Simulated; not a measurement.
**Cubic perovskite CsPbF3**

Calculation: revPBE (plane waves, PAW).

Numerical settings: plane-wave cutoff 520 eV, scalar-relativistic PAW data made under PBE.

Cell: relaxed at this level.

| Property | Result |
|---|---|
| volume per atom | 24.78 Å³/atom |
| bulk modulus | 33.4 GPa |
| lattice parameter a | 4.985 Å |
| pressure derivative B′ of the bulk modulus | 4.7 |

Note: the cell is over a tenth larger than the published one: the level's own overestimate first of all, though another phase or state, or a fault of the published cell, is possible.

Spin–orbit coupling is not included; it can shift volumes and moduli of such heavy elements.

Static lattice: no zero-point or thermal effects.

Computing time: around 2.1 core-minutes (rough).

The program is a quantum-chemistry and plane-wave code.
